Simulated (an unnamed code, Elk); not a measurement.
An unnamed-code input for a self-consistent single point of MoS2 (R-3m, 3 atoms in the cell) (DFT, PBEsol, plane waves, PAW files made with PBE):

Unnamed-code input:
```yaml
crystal:
  lattice:
    - [1.560919, 0.901197, 6.190603]
    - [-1.560919, 0.901197, 6.190603]
    - [0.000000, -1.802393, 6.190603]
  atoms:
    - { symbol: Mo, position_ang: [0.000000, 0.000000, 0.000000] }
    - { symbol: S, position_ang: [-0.000000, 0.000000, 4.621595] }
    - { symbol: S, position_ang: [0.000000, 0.000001, 13.950214] }
kpoints:
  mp_grid:
    grid: [12, 12, 12]
hamiltonian:
  xc: pbesol
  pseudopotentials:
    paw: { folder: ./paw }
    kind: paw
scf:
  occupations:
    method: gaussian
    width: 0.2
output:
  forces: true
  eigenvalues: true
  stress: true
```

Q: Write the same calculation as an input for Elk.

A: This is the input that was run; spellings and numerical settings could be chosen otherwise.

```
tasks
  0

xctype
  22

tforce
  .true.

rgkmax
  7.5

gmaxvr
  18.0

lmaxapw
  10

lmaxo
  8

nxlo
  2

lorbcnd
  .true.

lradstp
  2

nrmtscf
  2.0

rmtscf
  0.88

lmaxi
  4

stype
  0

swidth
  0.00734986

maxscl
  100

avec
    2.9497088593    1.7030157263   11.6985441402
   -2.9497088593    1.7030157263   11.6985441402
    0.0000000000   -3.4060298855   11.6985443684

atoms
  2
  'Mo.in'
  1
  0.0000000000  0.0000000000  0.0000000000    0.0 0.0 0.0
  'S.in'
  2
  0.2488500000  0.2488500000  0.2488500000    0.0 0.0 0.0
  0.7511500000  0.7511500000  0.7511500000    0.0 0.0 0.0

ngridk
  12 12 12
```

The Elk input asks for the ground state and forces only; the stress that the unnamed-code input requests is left out. Basis settings and potentials, where a program has them, do not carry over. This input uses DFT, PBEsol, all-electron FP-LAPW, Elk's shipped species files, APW+lo basis with extra local orbitals.

The starting cell comes from a database of computed structures (which also holds hypothetical and non-ambient phases and stackings), without a prior relaxation at this level. Its lattice was rescaled by a random factor within 2.5 % of one.
